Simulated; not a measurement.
Base system: TiSi2 (space group Cmcm, No. 63).

```cif
data_Si8Ti4
_chemical_formula_sum 'Si8 Ti4'
_space_group_name_H-M_alt 'Cmcm'
_space_group_IT_number 63
_space_group_name_Hall '-C 2c 2'
_cell_length_a 3.51467
_cell_length_b 13.34911
_cell_length_c 3.55702
_cell_angle_alpha 90.000
_cell_angle_beta 90.000
_cell_angle_gamma 90.000
loop_
_atom_site_label
_atom_site_type_symbol
_atom_site_symmetry_multiplicity
_atom_site_Wyckoff_symbol
_atom_site_fract_x
_atom_site_fract_y
_atom_site_fract_z
_atom_site_occupancy
Si1 Si 4 c 0.00000 0.06003 0.75000 1
Si2 Si 4 c 0.00000 0.25043 0.25000 1
Ti1 Ti 4 c 0.00000 0.60249 0.25000 1
```
(The calculation used a cell of 6 atoms; values per cell refer to that cell.)

Level of theory: PBEsol, no SOC, earlier PAW set.

For the base:

The density is 4.14 g/cm³, the shortest interatomic distance comes out as 2.394 Å and the band gap is zero.

One thing is altered: full substitution Si → C; the structure is relaxed again.

Problem. Predict the new density.

Solution. The density increases by 0.87 g/cm³ (4.14 g/cm³ → 5.01 g/cm³).

Problem. How does this affect the shortest interatomic distance?

Solution. The shortest interatomic distance decreases by 0.841 Å, from 2.394 Å to 1.553 Å.

Problem. What does the calculation give for the band gap after the change?

Solution. The band gap stays zero.

No phonon test of stability was made. As relaxed here, TiC2 is a hypothetical phase, not in the database extracts checked. All final runs are without spin polarisation. TiC2 changed shape or symmetry markedly on relaxing and may have left the parent's structure type.
